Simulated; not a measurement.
# Al on the 1x1 (0001) surface of hexagonal WC (cut with top plane W), one in a 2x1 cell, started at the site 'hollow W-W-W'

Host crystal: hexagonal WC, a metal or without a clear band gap (PBE).

The numbers are results of PBE (plane waves to 420 eV, PAW), not measurements.

Model: 15-atom slab, 8.4 Å thick at the start under the adsorbate (thin: gaps and levels are the slab's own), 6x12x1 mesh, Fermi-Dirac 0.1 eV, dipole correction, 6 atoms held, the rest relaxed; symmetry of the start imposed; no spin, no spin-orbit, no U, no dispersion correction. At the end it is bonded to 3 W. In PBE it is, or lies within 0.03 eV of, the lowest of the starts that converged.

| Item | Result |
|---|---|
| adsorption energy against an atom of fcc Al | -0.41 eV |
| work function of the top face | 4.17 eV |
| change of the work function | -0.73 eV |
| change of the step from the bottom to the top vacuum level, against the clean slab | -0.73 eV |
| energy released by relaxation | 0.23 eV |
| height of the binding atom over the mean of the host atoms within 0.3 Å of the top one | 4.188 bohr |
| nearest host atoms of the binding atom | two W at 2.69 Å, one W at 3.09 Å, C at 3.61 Å |
| largest move of a host atom | 0.04 Å |
| note | in the relaxation the adsorbate left its starting site by 1.2 Å |
| cost | around 8 core-minutes (rough) |

A negative adsorption energy means that the adsorbate is more stable on the surface than in its reference.
